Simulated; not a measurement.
GaP: response to strain

Base system: GaP in the zinc blende structure (space group F-43m, No. 216).

```yaml
crystal:
  lattice:
    - [0.00000, 2.75302, 2.75302]
    - [2.75302, 0.00000, 2.75302]
    - [2.75302, 2.75302, 0.00000]
  atoms:
    - { symbol: P, position: [0.75000, 0.75000, 0.75000] }
    - { symbol: Ga, position: [0.00000, 0.00000, 0.00000] }
```

Cartesian axes are those of the cell as printed.

Strains are applied to the cell and any free atomic positions relax; under biaxial strain the out-of-plane vector relaxes too.

Levels (PAW): PBE (420 eV, no spin-orbit coupling); r2SCAN (500 eV, no spin-orbit coupling); HSE06 (420 eV, scalar-relativistic without spin-orbit coupling); PBE+SOC (420 eV, noncollinear with spin-orbit coupling).

Band gaps by level, all at the geometries relaxed with PBE:

```json
[
 {"case": "base", "PBE": "1.58 eV", "r2SCAN": "1.89 eV", "HSE06": "2.35 eV", "PBE+SOC": "1.55 eV"},
 {"case": "biaxial strain −2.56 %, plane normal [001], relaxed out of plane", "PBE": "1.37 eV", "r2SCAN": "1.61 eV", "HSE06": "2.02 eV", "PBE+SOC": "1.34 eV"},
 {"case": "isotropic strain −0.93 %", "PBE": "1.60 eV", "r2SCAN": "1.85 eV", "HSE06": "2.26 eV", "PBE+SOC": "1.57 eV"},
 {"case": "isotropic strain +1.35 %", "PBE": "1.25 eV", "r2SCAN": "1.75 eV", "HSE06": "2.17 eV", "PBE+SOC": "1.23 eV"},
 {"case": "strain tensor (xx, yy, zz, yz, xz, xy) = (−1.45, −2.11, +0.77, −0.43, −0.86, −0.50) %", "PBE": "1.35 eV", "r2SCAN": "?", "HSE06": "?", "PBE+SOC": "1.34 eV"},
 {"case": "strain tensor (xx, yy, zz, yz, xz, xy) = (+2.16, −1.98, −1.74, +0.76, +0.69, +0.30) %", "PBE": "1.33 eV", "r2SCAN": "?", "HSE06": "1.98 eV", "PBE+SOC": "1.32 eV"}
]
```

Question: Some entries are withheld; estimate them.

Answer: 
- strain tensor (xx, yy, zz, yz, xz, xy) = (−1.45, −2.11, +0.77, −0.43, −0.86, −0.50) %, r2SCAN: 1.59 eV
- strain tensor (xx, yy, zz, yz, xz, xy) = (−1.45, −2.11, +0.77, −0.43, −0.86, −0.50) %, HSE06: 2.01 eV
- strain tensor (xx, yy, zz, yz, xz, xy) = (+2.16, −1.98, −1.74, +0.76, +0.69, +0.30) %, r2SCAN: 1.56 eV

Single points use the geometry relaxed with PBE. HSE06 was sampled on its mesh, a few special points and the semilocal edge points, so its gap is an upper bound. The spin-orbit shifts are approximate. Whether these cells are dynamically stable was not tested.
